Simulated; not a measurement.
# AgBr: response to strain

The reference is AgBr in the rock salt structure (space group Fm-3m, No. 225; a = 5.8409 Å). Axes: x, y, z lie along the cube axes.

Strains are applied to the cell and any free atomic positions relax; under biaxial strain the out-of-plane vector relaxes too.

The values are results of Kohn–Sham DFT with the PBE functional, run with PAW and 420 eV plane waves, spin-orbit coupling left out, not measurements.

Candidates:
(a) biaxial strain −3.01 %, plane normal [001], relaxed out of plane
(b) uniaxial strain ε_yy = +1.39 %
(c) isotropic strain +2.89 %

For the base:

The band gap comes out as 0.69 eV.

Task: Order them by band gap, highest first.

Result: (c) isotropic strain +2.89 % (0.74 eV), (b) uniaxial strain ε_yy = +1.39 % (0.66 eV), (a) biaxial strain −3.01 %, plane normal [001], relaxed out of plane (0.48 eV)

Stability against distortions was not tested.
